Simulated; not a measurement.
The reference is HgSe in the zinc blende structure (space group F-43m, No. 216).

```yaml
crystal:
  lattice:
    - [0.00000, 3.12999, 3.12999]
    - [3.12999, 0.00000, 3.12999]
    - [3.12999, 3.12999, 0.00000]
  atoms:
    - { symbol: Se, position: [0.75000, 0.75000, 0.75000] }
    - { symbol: Hg, position: [0.00000, 0.00000, 0.00000] }
```

Cartesian axes are those of the cell as printed.

Method: PBE (PAW, spin-orbit coupling left out).

Free-standing slabs (2 atom(s) a layer) normal to [110] with 15 Å of vacuum; in-plane cell held at bulk.

One change was made to it. Results:

The gap character comes out as direct at Γ; the band gap changes from zero to 0.14 eV.

Which of these changes matches the shifts?
(A) 1 layer
(B) 2 layers
(C) 7 layers
(D) 4 layers

C, 7 layers. For comparison, the band gap in the other runs: 4 layers gives 0.59 eV; 1 layer gives 1.45 eV; 2 layers gives 1.11 eV.

Spin-orbit coupling, missing from the scalar runs, can matter with Hg. Whether these cells are dynamically stable was not tested. The final runs are not spin-polarised. A zero or small gap of HgSe can be the functional's error rather than a property of the material. Labels are those of the standard path for the cell's own space group.
